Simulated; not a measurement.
## MgB2: response to strain

The parent structure is MgB$_{2}$ (space group P6/mmm, No. 191; relaxed with 0.1 eV smearing).

```
MgB2
1.0
    3.06402     0.00000     0.00000
   -1.53201     2.65352     0.00000
    0.00000     0.00000     3.49767
Mg B
1 2
Cartesian
  0.00000   0.00000   0.00000
  1.53201   0.88451   1.74883
  0.00000   1.76901   1.74883
```

Strains are applied to the cell and any free atomic positions relax.

Calculations: unnamed code, PBEsol, PAW, cutoff 420 eV, no spin-orbit coupling.

Notes on the quantities. energy relative to the base: free energy F.

```tsv
isotropic strain (%)	energy relative to the base (meV/atom)
-3	40.5
-2.5	27.7
-1	4.3
-0.5	?
0	0.0
0.5	1.0
1	4.0
2.5	24.3
3	34.6
```

Question: Fit ΔE = Aε² + Bε³ (ε in %) to the rows shown and predict the withheld row.

Answer: Least squares on the printed values gives A = 4.17 and B = -0.11 meV/atom (largest residual 0.1 meV/atom); this predicts 1.1 meV/atom, and the run gives 1.1 meV/atom, in agreement.

No phonon test of stability was made. The final runs are not spin-polarised.
